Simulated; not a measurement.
```xyz
20
Lattice="3.9403 3.9403 4.0458 -3.9403 3.9402 -4.0458 -3.9402 3.9403 4.0458" Properties=species:S:1:pos:R:3 pbc="T T T"
Ti    -1.9638     5.9041     2.2841
Ti    -1.9765     5.9167    -1.7617
Ti    -1.9765     1.9638    -1.7618
Ti    -5.9041     5.9167    -1.7617
Sr    -3.9404     3.9403     0.2587
Sr    -3.9402     3.9401    -3.7871
Ba     0.0000     3.9403     0.1900
Sr    -3.9403     7.8804     0.2713
O     -3.9402     5.9069     2.1226
O      0.0000     1.9489     2.1103
O      0.0000     5.9316     2.1103
O      0.0000     5.9139     6.1684
O     -1.9913     3.9403     2.1103
O     -5.9138     7.8805     2.1226
O     -1.9489     7.8806     6.1561
O     -1.9667     7.8805     2.1226
O     -1.9347     5.8750     4.1225
O     -2.0056     5.9458     0.0767
O     -2.0055     1.9347     0.0767
O     -5.8750     5.9458     0.0767
```

Methods: PBE (plane waves to 420 eV, PAW); HSE06 (plane waves to 420 eV, PAW). Geometries and values that name no level are of the first. Scalar-relativistic, without spin–orbit coupling; the runs are not spin-polarised; PBE gaps are too small against experiment. Its k-point mesh 4×4×4, Fermi–Dirac width 0.01 eV. HSE06 ran on meshes of its own (3×3×3); its edges and gaps are taken over the mesh and over extra points off it, mostly where PBE has its edges.

Problem. Give the composition and order of this alloy cell, and its volume, bond lengths and gap.

Solution. A 20-atom cell of (Ba,Sr)TiO3 started in the tetragonal polar perovskite structure, site fractions Ba 0.250, Sr 0.750, short-range order -0.33 in the first shell of the mixed sites (0 is random, a negative value favours unlike neighbours), space group I4mm at the end, an ordered arrangement that its symmetry holds.
volume per atom: 12.56 Å³
O–Sr bonds: 2.809 Å on average, from 2.688 to 2.972 (36)
Sr–Ti bonds: 3.443 Å on average, from 3.442 to 3.445 (24)
O–Ti bonds: 1.993 Å on average, from 1.839 to 2.208 (24)
Ba–O bonds: 2.832 Å on average, from 2.766 to 2.892 (12)
check of the structure type: not passed: over a tenth of the atoms count other neighbours than the ideal type within 1.2 times their shortest bond (scaled by covalent radii), so no mixing enthalpy is given
PBE gap over the mesh and listed points off it: 1.88 eV
HSE06 gap (3×3×3 mesh): 3.34 eV
